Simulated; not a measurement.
**PBE against PBEsol: AgCl, Ag vacancy**

Start from a 16-atom supercell of AgCl in the rock salt structure (space group Fm-3m, No. 225; a = 5.611 Å) at its relaxed geometry.

(Cell as relaxed with PBE.)

Levels (PAW): PBE (420 eV, no spin-orbit coupling); PBEsol (420 eV, no SOC).

Each level relaxes its own structure.

It is then changed as follows: one Ag atom is removed, atoms relaxed at fixed cell, starting from a slightly rattled geometry.

| quantity | PBE | PBEsol |
|---|---|---|
| pressure | -0.3 GPa | (withheld) |
| largest displacement of a host atom from its site in the perfect cell | 0.35 Å | (withheld) |

Problem. What does PBEsol give?

Solution. 
- pressure, PBEsol: -1.6 GPa
- largest displacement of a host atom from its site in the perfect cell, PBEsol: 0.15 Å

PBE's pressure lies 1.36 GPa above PBEsol's; PBE's largest displacement of a host atom from its site in the perfect cell lies 0.194 Å above PBEsol's. Neither level is exact; PBEsol is the comparison here, not a measurement.

Other magnetic orders, which the real material may have, were not ruled out. The cell is small, so the values are those of an ordered compound at a high defect concentration; dilute-limit values will differ. A case with no gap was solved on a k-mesh chosen for an insulator, which is coarse for it. Starting moments died away, wholly or in part, for Ag vacancy; another magnetic solution may exist. No Hubbard U is applied, and correlation can decide whether such a compound is a metal.
